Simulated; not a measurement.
**A computed series for Ir: response to strain**

Consider Ir in the fcc (Cu type) structure (space group Fm-3m, No. 225; a = 3.871 Å). Axes: x, y, z lie along the cube axes.

Strains are applied to the cell and any free atomic positions relax; under biaxial strain the out-of-plane vector relaxes too.

Levels (PAW): PBE (420 eV, scalar-relativistic without spin-orbit coupling); r2SCAN (500 eV, spin-orbit coupling left out); PBE+SOC (420 eV, with spin-orbit coupling).

Pressures by level, all at the geometries relaxed with PBE:

```tsv
case	PBE	r2SCAN	PBE+SOC
base	0.0 GPa	-7.4 GPa	0.7 GPa
biaxial strain −1.51 %, plane normal [001]	7.0 GPa	-0.6 GPa	7.6 GPa
biaxial strain −1.43 %, plane normal [001]	6.6 GPa	-0.9 GPa	7.2 GPa
isotropic strain +0.55 %	-5.5 GPa	-12.7 GPa	-4.7 GPa
uniaxial strain ε_xx = +0.33 %	-1.1 GPa	-8.5 GPa	-0.4 GPa
tensor shear ε_yz = −0.94 %	0.2 GPa	-7.2 GPa	0.9 GPa
```

Single points use the geometry relaxed with PBE. Their cutoffs differ, which shifts pressures a little. The spin-orbit shifts are approximate. Without a gap, meshes like the base's 21×21×21 leave anisotropic stresses uncertain by several tenths of a GPa, and small strain energies with them. Stability against distortions to lower symmetry was not tested. The runs without spin-orbit coupling are not spin-polarised.
